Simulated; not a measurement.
Functionals compared on a constructed model of the (110) surface of bcc W, a pseudomorphic layer of Ni in the host's stacking (bottom of the slab: a bare face, its two planes held), in the program (plane waves, PAW). The structure was relaxed with PBE; the other rows are single points on it. Cutoff 420 eV.

Set-up: 7 atoms, 13.8 Å thick at the start with caps and adatoms (thin: gaps and levels are the slab's own); mesh 14x14x1; 0.1 eV smearing; dipole correction on; 2 atoms held, the rest relaxed; start symmetry kept, larger cells not searched; spin-polarised, no spin-orbit, no U. The starting moment vanished. It is one candidate, not shown to be the stable structure of the face. These notes are the PBE run's.

```json
[
 {"functional": "PBE", "work function of the top face (eV)": "4.30", "magnetic moment of the cell (μB)": "0.00", "rough cost of the single point": "–"},
 {"functional": "RPBE", "work function of the top face (eV)": "?", "magnetic moment of the cell (μB)": "0.00", "rough cost of the single point": "roughly 110 core-seconds"}
]
```

Question: Complete the blanks.

Answer: 
- RPBE, work function of the top face (eV): 4.12

The program is a code for electronic structure.
